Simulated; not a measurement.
For BaO2 (I4/mmm, No. 139), PBE (plane waves, PAW) gives:

```
Quantity              Value
------------------  -------
lattice constant a  3.835 Å
c axis length       6.924 Å
```

Q: What does HSE06 (plane waves, PAW) give for the same quantities?

A: 
- lattice constant a: 3.805 Å (falls by 0.8 %)
- lattice parameter c: 6.861 Å (drops by 0.9 %)

Changes are worked out from the printed values.

Unless a cell is named, each level is at its own relaxed cell (PBE 16.98, HSE06 16.55 Å³/atom).

The program's density-functional and Hartree–Fock values are scalar-relativistic unless marked +SOC, with PAW data made under PBE.
